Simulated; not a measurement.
Relaxation of the atoms of SiS2 (Ibam, 6 atoms in the cell) at several settings

```xyz
6
Lattice="-2.8747 4.9104 2.7744 2.8747 -4.9104 2.7744 2.8747 4.9104 -2.7744" Properties=species:S:1:pos:R:3 pbc="T T T"
Si     0.0000     0.0000     4.1615
Si     0.0000     0.0000     1.3872
S      1.7165     3.7786     2.7744
S      1.1582     1.1319     0.0000
S      1.7165     6.0423     0.0000
S      1.1582    -1.1319     2.7744
```

Base: PBEsol, PAW files made with PBE. Its settings: kpoints.mp_grid.grid = 4 4 4; hamiltonian.xc = pbesol; hamiltonian.pseudopotentials = {kind: paw} (the program's default PAW files); scf.occupations.method = fixed. Starting volume 26.11 Å³ per atom.

Each line gives the change from the base single point and the result:

- atoms moved at random; relax: default → atoms; relax.f_tol: default → 0.1 eV/Å: pressure -0.15 GPa; largest force (vector length) 0.036 eV/Å; relaxation steps 4; free energy against the base single point -0.6 meV/atom.
- atoms moved at random; relax: default → atoms; relax.f_tol: default → 0.005 eV/Å: pressure -0.07 GPa; largest force (vector length) 0.005 eV/Å; relaxation steps 6; free energy against the base single point -0.6 meV/atom.
- atoms moved at random; scf.convergence.dr2_threshold: default (1e-07 eV) → 0.001 eV; relax: default → atoms; relax.f_tol: default → 0.03 eV/Å: pressure -0.06 GPa; largest force (vector length) 0.008 eV/Å; relaxation steps 4; free energy against the base single point -0.6 meV/atom.

The starting cell comes from a database of computed structures (which also holds hypothetical and non-ambient phases and stackings), without a prior relaxation at this level. The program's pressure includes its estimate of the finite-basis (Pulay) stress.

Keys are those of the program.
